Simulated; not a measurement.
A stack in vacuum: 5 layers of SnSe2, started at antiparallel, shifted by (1/3,2/3) (SnSe2 octahedral (1T); facing atoms over hollows or bridges).

All values below come from PBE+D3(BJ) (plane waves to 420 eV, PAW). No spin–orbit coupling. Its k-point mesh 9×9×1, Fermi–Dirac width 0.01 eV. A dipole correction is on.

Question: Predict its spacing and gap.

Answer: 
| Quantity | Value |
|---|---|
| gap between facing atomic planes | 2.81, 2.83, 2.83, 2.81 Å |
| step of the vacuum level across the stack (top less bottom) | -0.11 eV |
| PBE gap over the mesh and listed points off it | 0.34 eV, indirect (lowest direct gap 0.64 eV) |
| valence and conduction edges under the vacuum level of the lower face | 5.87 and 5.53 eV |
